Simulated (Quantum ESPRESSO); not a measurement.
Short convergence ladders for ZrC (I4mm, 2 atoms in the cell)

```
CELL_PARAMETERS angstrom
      0.00000     2.35705     2.35705
      2.35705     0.00000     2.35705
      2.35705     2.35705     0.00000
ATOMIC_POSITIONS crystal
  Zr 0.01061 0.01061 0.98939
  C  0.50000 0.50000 0.50000
```

Base method: PBE, PseudoDojo standard norm-conserving (PBE) pseudopotentials (plane waves; Quantum ESPRESSO).

Base settings: ecutwfc = 85 Ry; occupations = smearing; smearing = fd; degauss = 0.0073499 Ry; potentials = {Zr: Zr.upf, C: C.upf}; K_POINTS = automatic 8 8 8 0 0 0; conv_thr = 1e-10 Ry.

The count of work is k-points × plane waves × bands × iterations; it is no time. Core times come from one kind of shared machine, to one figure; runs under 30 s give none.

**The k-point mesh at a smearing width of 0.02 eV**

In this ladder: degauss = 0.00147 Ry.

Only quantities that move along the ladder and can be compared are tabulated.

```csv
K_POINTS,free energy less the last step's (meV/atom),pressure (GPa),largest difference of a force vector from the last step's (eV/Å),count of work / last,core time / last (rough)
automatic 4 4 4 0 0 0,23.78,-1.26,0.119,0.013,–
automatic 5 5 5 0 0 0,18.88,-0.23,0.228,0.018,–
automatic 6 6 6 0 0 0,4.01,-0.41,0.036,0.030,–
automatic 9 9 9 0 0 0,1.54,-0.49,0.006,0.086,–
automatic 13 13 13 0 0 0,0.07,-0.41,0.002,0.21,0.2
automatic 19 19 19 0 0 0,0.13,-0.42,0.001,0.59,0.6
automatic 23 23 23 0 0 0,0.00,-0.44,0.000,1.0,1
```

Coarsest K_POINTS that holds the free energy within 5 meV/atom of the last step, with all finer ones: automatic 6 6 6 0 0 0, at 0.030 of the last step's count of work; the step before is off by 19 meV/atom.

Coarsest K_POINTS that holds the forces within 0.02 eV/Å of the last step, with all finer ones: automatic 9 9 9 0 0 0, at 0.086 of the last step's count of work; the step before is off by 0.036 eV/Å.

Coarsest K_POINTS that holds the pressure within 0.5 GPa of the last step, with all finer ones: automatic 5 5 5 0 0 0, at 0.018 of the last step's count of work; the step before is off by 0.83 GPa.

**The width of Gaussian smearing**

In this ladder: smearing = gauss; K_POINTS = automatic 13 13 13 0 0 0.

Narrow widths need finer meshes than wide ones, so the last steps can hold mesh noise.

Only quantities that move along the ladder and can be compared are tabulated; pressure and forces are left out.

| degauss | free energy less the last step's (meV/atom) | energy extrapolated to zero width less the last step's (meV/atom) | core time / last (rough) |
|---|---|---|---|
| 0.073499 Ry | -46.42 | 8.50 | 1 |
| 0.036749 Ry | -9.48 | 0.84 | 1.0 |
| 0.02205 Ry | -2.95 | 0.16 | 1 |
| 0.0073499 Ry | 0.00 | 0.00 | 1 |

Widest degauss that holds the free energy within 5 meV/atom: not settled: the last two steps still differ by 2.9 meV/atom, over half the tolerance, so the ladder does not show it.

Widest degauss that holds the energy extrapolated to zero width within 0.5 meV/atom of the last step, with all finer ones: 0.02205 Ry; the step before is off by 0.84 meV/atom.

The extrapolation to zero width removes most of the smearing's effect on the energy.

On the base run: the starting cell has typed, rounded lattice constants, without a prior relaxation at this level. Its lattice was rescaled by up to half a per cent. One atom was moved a little off its site on purpose.

Left out of this page: 2 runs of the series outside the window shown, repeating another row's setting, or not comparable.
